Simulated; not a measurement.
**CsPbCl3: pressure series**

Take CsPbCl3 in the cubic perovskite structure (space group Pm-3m, No. 221) as the base.

```
CsPbCl3
1.0
    5.52086     0.00000     0.00000
    0.00000     5.52086     0.00000
    0.00000     0.00000     5.52086
Cs Pb Cl
1 1 3
Direct
  0.00000   0.00000   0.00000
  0.50000   0.50000   0.50000
  0.50000   0.00000   0.50000
  0.00000   0.50000   0.50000
  0.50000   0.50000   0.00000
```

Cell and atoms are relaxed at each pressure.

Level of theory: LDA/PAW, without spin-orbit coupling.

Notes on the quantities. electron mass: degenerate bands, along [100].

```json
[
 {"variant": "base", "electron mass": "0.093, 0.75, 0.75 mₑ (at R)", "lattice parameter a": "5.521 Å", "band gap": "1.53 eV"},
 {"variant": "pressure −2 GPa", "electron mass": "0.11, 0.84, 0.84 mₑ (at R)", "lattice parameter a": "5.674 Å", "band gap": "1.89 eV"},
 {"variant": "pressure −1 GPa", "electron mass": "0.100, 0.79, 0.79 mₑ (at R)", "lattice parameter a": "5.589 Å", "band gap": "1.70 eV"},
 {"variant": "pressure 0.3 GPa", "electron mass": "0.091, 0.74, 0.74 mₑ (at R)", "lattice parameter a": "5.503 Å", "band gap": "1.48 eV"},
 {"variant": "pressure 0.7 GPa", "electron mass": "0.088, 0.73, 0.73 mₑ (at R)", "lattice parameter a": "5.480 Å", "band gap": "1.41 eV"},
 {"variant": "pressure 1.5 GPa", "electron mass": "0.083, 0.70, 0.70 mₑ (at R)", "lattice parameter a": "5.437 Å", "band gap": "1.29 eV"},
 {"variant": "pressure 3 GPa", "electron mass": "0.073, 0.67, 0.67 mₑ (at R)", "lattice parameter a": "5.369 Å", "band gap": "1.07 eV"},
 {"variant": "pressure 5 GPa", "electron mass": "0.060, 0.63, 0.63 mₑ (at R)", "lattice parameter a": "5.294 Å", "band gap": "0.80 eV"},
 {"variant": "pressure 7.5 GPa", "electron mass": "0.042, 0.60, 0.60 mₑ (at R)", "lattice parameter a": "5.216 Å", "band gap": "0.49 eV"},
 {"variant": "pressure 10 GPa", "electron mass": "–", "lattice parameter a": "5.150 Å", "band gap": "0.21 eV"}
]
```

Spin-orbit coupling, missing from the scalar runs, can matter with Pb. Load acts through the strain it causes; cell and atoms are relaxed under it. Masses are band curvatures over ±0.01 Å⁻¹ around the edge. No phonon test of stability was made. No other phases were tried under pressure. Many cubic perovskites are stable only at high temperature; tilts and polar distortions were not tested. This is not the structure that CsPbCl3 has at room temperature and ambient pressure. A zero or small gap of CsPbCl3 under pressure 10 GPa can be the functional's error rather than a property of the material.
